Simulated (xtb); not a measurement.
xtb 6.7.1, GFN2-xTB: Ti(Cl)(OMe)(Cp)2 (C[O][Ti+2][Cl].c1cc[cH-]c1.c1cc[cH-]c1), 27 atoms. The geometry is a generated start, not checked to be a minimum at this level.

```
Item                      Result
-----------------  -------------
run flags                 --grad
method                  GFN2-xTB
--acc                1 (default)
--etemp (K)        300 (default)
basis functions               81
valence electrons             74
```

```xyz
27

Ti     0.1486     0.1826    -0.0947
Cl     1.6368     1.3601    -1.3150
O     -1.0937     0.5575    -1.1825
C     -1.3963     0.8451    -2.4905
H     -1.2885    -0.0551    -3.1214
H     -2.4279     1.2182    -2.5712
H     -0.7004     1.6201    -2.8603
C      0.3472     2.2094     1.1673
C      0.9822     1.1764     1.9031
C     -0.0078     0.2688     2.3018
C     -1.2460     0.6970     1.7654
C     -1.0272     1.9269     1.1111
H      0.8209     3.1165     0.8121
H      2.0200     1.1753     2.2169
H      0.1219    -0.5462     2.9997
H     -2.2117     0.2567     1.9767
H     -1.7887     2.5584     0.6702
C      1.2890    -1.7840     0.7220
C      1.8321    -1.4850    -0.5330
C      0.8085    -1.6364    -1.5033
C     -0.3635    -2.0397    -0.8374
C     -0.0796    -2.0958     0.5431
H      1.8499    -1.8779     1.6440
H      2.8744    -1.2833    -0.7473
H      0.9476    -1.5625    -2.5743
H     -1.2990    -2.3227    -1.3050
H     -0.7488    -2.4807     1.3025
```

Charge 0 and multiplicity 1 are set for this test and not shown to be the ground state.

One run each on 1 thread. Values of broydamp tried: 0.02, 0.05, 0.1, 0.2, 0.4 (default), 0.6, 0.8, 1.

Which value of broydamp needs the fewest SCC iterations, and what happens away from it?

Fewest SCC iterations, within one of each other: 0.2 with 16, 0.4 (default) with 15, 0.6 with 16. The count rises to 28 at 0.02. All converge to one solution.

```
broydamp       SCC iterations            end
-------------  --------------  -------------
0.02                       28  same solution
0.05                       22  same solution
0.1                        20  same solution
0.2                        16  same solution
0.4 (default)              15  same solution
0.6                        16  same solution
0.8                        17  same solution
1                          18  same solution
```
